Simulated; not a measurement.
## Al3Pd2, element substitutions

The parent structure is Al3Pd2 (space group P-3m1, No. 164; a = 4.210 Å, c = 5.140 Å; a cell from a computed database, its experimental status unchecked).

Each row replaces one element on all its sites; cell and atoms are relaxed.

Calculations: PBEsol, PAW, 420 eV (no spin-orbit coupling).

```
case      c/a ratio  lattice parameter a
-------  ----------  -------------------
base          1.221              4.210 Å
Pd → Cu       1.218              4.096 Å
Pd → Pt  (withheld)           (withheld)
Pd → Se       1.149              4.708 Å
```

### Question
Some entries are withheld; estimate them.

### Answer

- Pd → Pt, c/a ratio: 1.233
- Pd → Pt, lattice parameter a: 4.204 Å

No phonon test of stability was made. As relaxed here, Al3Se2 is a hypothetical phase, not in the database extracts checked. For Al3Cu2 and Al3Pt2 in this form, whether it has been made was not checked. All final runs are without spin polarisation. An odd electron count without spin: Al3Cu2, Al3Pd2, Al3Pt2 and Al3Se2.
